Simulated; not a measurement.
We consider SiO2 (Fd-3m, No. 227, 6 atoms in the cell; start mp-8352; a measured phase of this formula has another space group), described by r²SCAN (plane waves, PAW).

Run with plane-wave cutoff 560 eV, 8×8×8 k mesh, Fermi–Dirac smearing 0.01 eV, scalar-relativistic PAW data made under PBE.

Computed at the level's own relaxed cell.

```
O2Si
1.0
    0.00000     3.70091     3.70091
    3.70091     0.00000     3.70091
    3.70091     3.70091     0.00000
Si O
2 4
Direct
  0.25000   0.25000   0.25000
  0.00000   0.00000   0.00000
  0.12500   0.12500   0.62500
  0.12500   0.62500   0.12500
  0.12500   0.12500   0.12500
  0.62500   0.12500   0.12500
```

Task: List the 20 lowest band energies at Γ above −25 eV (eV, relative to the valence band maximum), grouping those that round alike.

Result: At Γ: -20.43, -18.43 (×3), -10.19, -6.05 (×3), -2.62 (×2), -2.08 (×3), -0.01 (×3), 6.05, 9.71 (×3).

A start named mp-… is a Materials Project structure, which need not be a measured phase.
